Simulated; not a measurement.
## (Ge)n/(AlAs)m (110) superlattices, zinc blende type

Atoms and period relaxed at a fixed in-plane lattice; gaps on the mesh and listed points. Materials are held in the type named, stable or not.

Method: PBE (plane waves to 420 eV, PAW). Scalar-relativistic, without spin–orbit coupling; PBE gaps are too small against experiment.

```tsv
n/m	in-plane lattice	period (Å)	PBE gap (eV)
(1) 1/15	GaAs	32.42	1.15
(2) 3/5	GaAs	16.28	0.40
(3) 10/2	GaAs	24.49	0.00
(4) 11/1	GaAs	24.52	0.00
(5) 7/7	GaAs +3 %	28.13	0.00
(6) 7/7	GaAs -2 %	28.79	0.07
(7) 7/7	GaAs -3 %	28.99	0.00
(8) 2/8	Ge	20.28	0.90
(9) 5/5	Ge	20.33	0.25
(10) 7/7	Ge	28.45	0.19
(11) 10/8	Ge	36.57	0.11
(12) 13/1	Ge	28.60	0.00
(13) 7/7	Ge +2 %	28.21	0.04
(14) 7/7	InP	28.05	0.02
```
